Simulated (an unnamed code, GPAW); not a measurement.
A GPAW input for a self-consistent single point of CaSnF₄ (P4/mmm, 6 atoms in the cell) (DFT LDA (Perdew-Wang 92), plane waves, GPAW PAW datasets LDA (gpaw-data 1.0.1)):

```python
from ase import Atoms
from ase.units import GPa
from gpaw import GPAW

atoms = Atoms(['Ca', 'Sn', 'F', 'F', 'F', 'F'],
              cell=[[4.004550, 0.000000, 0.000000],
                    [0.000000, 4.004550, 0.000000],
                    [0.000000, 0.000000, 5.780470]],
              scaled_positions=[[0.000000, 0.000000, 0.500000],
                                [0.500000, 0.500000, 0.000000],
                                [0.500000, 0.000000, 0.265740],
                                [0.500000, 0.000000, 0.734260],
                                [0.000000, 0.500000, 0.265740],
                                [0.000000, 0.500000, 0.734260]],
              pbc=True)

calc = GPAW(mode={'name': 'pw', 'ecut': 950},
            xc='LDA',
            kpts={'size': (8, 8, 5), 'gamma': True},
            occupations={'name': 'fermi-dirac', 'width': 0.01},
            nbands=-4,
            convergence={'density': 1e-05, 'energy': 1e-05, 'bands': -2},
            symmetry={'symmorphic': False, 'tolerance': 0.0005},
            maxiter=100)

atoms.calc = calc

energy = atoms.get_potential_energy()
print('Energy (eV):', round(energy, 6))
forces = atoms.get_forces()
print('Forces (eV/Ang):')
print(forces.round(5))
stress = atoms.get_stress()
print('Stress (GPa, Voigt):', (stress / GPa).round(4))
```

Problem. Give the unnamed-code input for the same structure, mesh, smearing and functional.

Solution. This is the input that was run; spellings and numerical settings could be chosen otherwise.

Unnamed-code input:
```yaml
# CaSnF4
crystal:
  lattice:
    - [4.004550, 0.000000, 0.000000]
    - [0.000000, 4.004550, 0.000000]
    - [0.000000, 0.000000, 5.780470]
  atoms:
    - { symbol: Ca, position_ang: [0.000000, 0.000000, 2.890235] }
    - { symbol: Sn, position_ang: [2.002275, 2.002275, 0.000000] }
    - { symbol: F, position_ang: [2.002275, 0.000000, 1.536102] }
    - { symbol: F, position_ang: [2.002275, 0.000000, 4.244368] }
    - { symbol: F, position_ang: [0.000000, 2.002275, 1.536102] }
    - { symbol: F, position_ang: [0.000000, 2.002275, 4.244368] }
basis:
  ecutwfc: 420.0
kpoints:
  mp_grid: { grid: [8, 8, 5] }
hamiltonian:
  xc: lda
  pseudopotentials: { paw: { folder: ./paw }, kind: paw }
scf:
  occupations: { method: fermi_dirac, width: 0.01 }
output:
  forces: true
  eigenvalues: true
  stress: true
```

Basis settings and potentials, where a program has them, do not carry over. This input uses DFT, LDA (PW92), plane waves, PAW files made with PBE. LDA parametrisations can differ slightly between programs.

The starting cell comes from a database of computed structures (which also holds hypothetical and non-ambient phases and stackings), without a prior relaxation at this level.
